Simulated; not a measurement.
Consider a periodic stack without vacuum, A15 W (0 0 1) on alpha cristobalite (0 0 1) (film strained to the substrate, faces as cut): substrate slab Si8O16, film W16, surface cells [[0, 1], [-1, 0]] and [[0, 1], [-1, 0]], film strained by +0.1 and +0.1 %, faces O/O and W/W as cut (like faces can put a slab off its formula). Its start:

```xyz
40
Lattice="5.0831 0.0000 0.0239 0.0000 5.0831 0.0339 2.2422 -1.0943 26.1129" Properties=species:S:1:pos:R:3 pbc="T T T"
Si     1.0709     1.1452     5.0599
Si     4.3006     4.0948     1.5036
Si     3.6106     1.4982     3.2668
Si     1.4990     3.6753     6.8580
O      1.2206     2.1718     6.3047
O      2.1138     1.5735     3.8832
O      4.0519     2.9145     2.6027
O      4.6464     1.1879     4.4763
O      0.8042     4.3383     1.1997
O      1.3313     4.7125     5.6109
O      3.0191     3.8057     7.4110
O      3.6268     0.3503     2.1242
Si     1.0438     1.0870    12.2330
Si     4.0274     4.0881     8.6588
Si     3.5933     1.5295    10.4373
Si     1.7270     3.6353    14.0242
O      1.3594     2.1425    13.4211
O      2.0946     1.2801    11.0031
O      3.7417     3.0456     9.8672
O      4.6380     1.3154    11.6547
O      5.5493     3.9658     8.0978
O      1.1172    -0.4075    12.8544
O      3.2957     3.8315    14.3128
O      3.8459     0.5128     9.1921
W      3.0704     2.3031    17.5687
W      3.0642    -0.2816    17.5678
W      1.7892     0.9813    19.9764
W      4.3364     0.9816    19.9808
W      5.6156     3.5378    18.8026
W      5.5491     3.6381    16.3355
W      3.0656     3.5181    20.0721
W      5.6148     1.0280    17.4055
W      3.0393     2.2257    22.5883
W      3.0287    -0.3463    22.5707
W      6.8239     0.9394    24.9093
W      4.2688     0.8799    24.8547
W      5.5639     3.4631    24.0475
W      5.5911     3.4973    21.4131
W      3.0021     3.4346    25.2043
W      5.5806     0.9416    22.5286
```

The start was prepared with a machine-learned potential, and the result is one local minimum, with the in-plane cell held and forces under 0.04 eV/Å; the film can end far from its bulk form.

These are PBE (plane waves to 420 eV, PAW) values and carry that method's errors. No spin–orbit coupling; the runs are not spin-polarised. Its k-point mesh 5×5×1, Fermi–Dirac width 0.05 eV.

Predict the relaxed interface.


| Property | Value |
|---|---|
| interface area | 25.8 Å² |
| period | 23.91 Å |
| gaps between the outermost planes at the two interfaces | 1.19 and 1.35 Å |
| Si–W contacts across the interfaces within 1.22 times the sum of covalent radii | 8, mean 2.86 Å |
| O–W contacts across the interfaces within 1.22 times the sum of covalent radii | 4, mean 2.13 Å |
